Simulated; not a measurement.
**Bi2Se3: pressure series**

Base system: Bi2Se3 in the Bi2Te3 type structure (space group R-3m, No. 166; a = 4.081 Å, c = 27.666 Å (hexagonal axes)).

Cell and atoms are relaxed at each pressure.

Method: Kohn–Sham DFT with the PBEsol-D3(BJ) functional, run with PAW and 420 eV plane waves, no spin-orbit coupling.

Base values:

| Item | Value |
|---|---|
| c/a ratio | 6.778 |

**Question.** The aim is a c/a ratio between 7.958 and 8.517. Which of these changes reaches it?
A) pressure 30 GPa
B) pressure 45 GPa
C) pressure −2 GPa
D) pressure −1 GPa
E) pressure 18 GPa

**Answer.** A, pressure 30 GPa. It gives 8.347; pressure −2 GPa gives 6.896; pressure −1 GPa gives 6.815; pressure 45 GPa gives 9.321; pressure 18 GPa gives 6.983. Changes not listed may reach it too

A case with no gap was solved on a k-mesh chosen for an insulator, which is coarse for it. From pressure 30 GPa on, the axis ratios lie over 15 % from the base's, so the cell there is far from its starting form. Load acts through the strain it causes; cell and atoms are relaxed under it. Whether these cells are dynamically stable was not tested. No other phases were tried under pressure: every cell keeps the R-3m symmetry, while real Bi2Se3 changes to other structures under strong compression, so the cells at 18 GPa and above are hypothetical. All final runs are without spin polarisation.
